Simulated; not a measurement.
Cells marked so need not be the phases stable at ambient conditions, and some may be hypothetical.

By PBEsol, each system below comes out a metal.

Ballistic conductance counts the channels of both spins, as a mean over 0.1 eV about the Fermi level; spin-orbit coupling is left out.

A. SiB$_{2}$Mo$_{5}$ (I4/mcm, not sure to be the ambient phase, 16 atoms a cell, 12.8 Å³ an atom, -9 GPa at this level), current normal to (110)
B. SrHg (Pm-3m, CsCl type, not sure to be the ambient phase, 2 atoms a cell, 31.1 Å³ an atom), current normal to (110)
C. CaPb (P4/mmm, not sure to be the ambient phase, 2 atoms a cell, 29.4 Å³ an atom), current normal to (001)
D. ScB12 (Fm-3m, not sure to be the ambient phase, 13 atoms a cell, 7.8 Å³ an atom, -3 GPa at this level), current normal to (001)
E. Hf (Fm-3m, fcc (Cu type), not sure to be the ambient phase, 1 atom a cell, 22.3 Å³ an atom, -4 GPa at this level), current normal to (001)

Question: Put the candidates in order of ballistic conductance per area, highest first, for PBEsol.

Answer: E (1.1 × 10¹⁵ S/m²), A (0.70 × 10¹⁵ S/m²), B (0.53 × 10¹⁵ S/m²), D (0.36 × 10¹⁵ S/m²), C (0.23 × 10¹⁵ S/m²)
